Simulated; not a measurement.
Starting structure for a constructed model of the (111) surface of fcc Ag, p(2x2) surface alloy, Sb on one Ag site of the top plane (bottom of the slab: a bare face, its two planes held).

```yaml
crystal:
  lattice:
    - [5.86677, 0.00000, 0.00000]
    - [-2.93338, 5.08077, 0.00000]
    - [0.00000, 0.00000, 28.00000]
  atoms:
    - { symbol: Ag, position: [0.16667, 0.83333, 0.28631] }
    - { symbol: Ag, position: [0.16667, 0.33333, 0.28631] }
    - { symbol: Ag, position: [0.66667, 0.83333, 0.28631] }
    - { symbol: Ag, position: [0.66667, 0.33333, 0.28631] }
    - { symbol: Ag, position: [0.33333, 0.66667, 0.37185] }
    - { symbol: Ag, position: [0.33333, 0.16667, 0.37185] }
    - { symbol: Ag, position: [0.83333, 0.66667, 0.37185] }
    - { symbol: Ag, position: [0.83333, 0.16667, 0.37185] }
    - { symbol: Ag, position: [0.50000, 0.50000, 0.45739] }
    - { symbol: Ag, position: [0.50000, 0.00000, 0.45739] }
    - { symbol: Ag, position: [0.00000, 0.50000, 0.45739] }
    - { symbol: Ag, position: [0.00000, 0.00000, 0.45739] }
    - { symbol: Ag, position: [0.66667, 0.33333, 0.54293] }
    - { symbol: Ag, position: [0.66667, 0.83333, 0.54293] }
    - { symbol: Ag, position: [0.16667, 0.33333, 0.54293] }
    - { symbol: Ag, position: [0.16667, 0.83333, 0.54293] }
    - { symbol: Ag, position: [0.83333, 0.16667, 0.62847] }
    - { symbol: Ag, position: [0.83333, 0.66667, 0.62847] }
    - { symbol: Ag, position: [0.33333, 0.16667, 0.62847] }
    - { symbol: Ag, position: [0.33333, 0.66667, 0.62847] }
    - { symbol: Sb, position: [0.00000, 0.00000, 0.71369] }
    - { symbol: Ag, position: [0.00000, 0.50000, 0.71369] }
    - { symbol: Ag, position: [0.50000, 0.00000, 0.71369] }
    - { symbol: Ag, position: [0.50000, 0.50000, 0.71369] }
```

Method: PBE (plane waves to 420 eV, PAW).

Set-up: 24 atoms, 12.0 Å thick at the start; mesh 8x8x1; 0.1 eV smearing; dipole correction on; 8 atoms held, the rest relaxed; symmetry of the start imposed; no spin, no spin-orbit, no U. Held atoms (counted from 1): 1, 2, 3, 4, 5, 6, 7, 8.

**Question.** Which atoms move most when this structure relaxes, how far, and what energy is gained?

**Answer.** the energy falls by 0.060 eV. It is one candidate, not shown to be the stable structure of the face. Moves over a fifth of the largest (Å, atoms counted from 1):

| atom | Δx | Δy | Δz |
|---|---|---|---|
| Sb21 | 0.00 | 0.00 | 0.18 |
| Ag20 | 0.00 | 0.00 | -0.04 |

Path of the relaxation:

```json
[
 {"step": "1", "E − E_final (eV)": "0.060", "largest force component (eV/Å)": "0.573"},
 {"step": "2", "E − E_final (eV)": "0.007", "largest force component (eV/Å)": "0.083"},
 {"step": "3", "E − E_final (eV)": "0.000", "largest force component (eV/Å)": "0.019"},
 {"step": "4", "E − E_final (eV)": "0.000", "largest force component (eV/Å)": "0.019"}
]
```
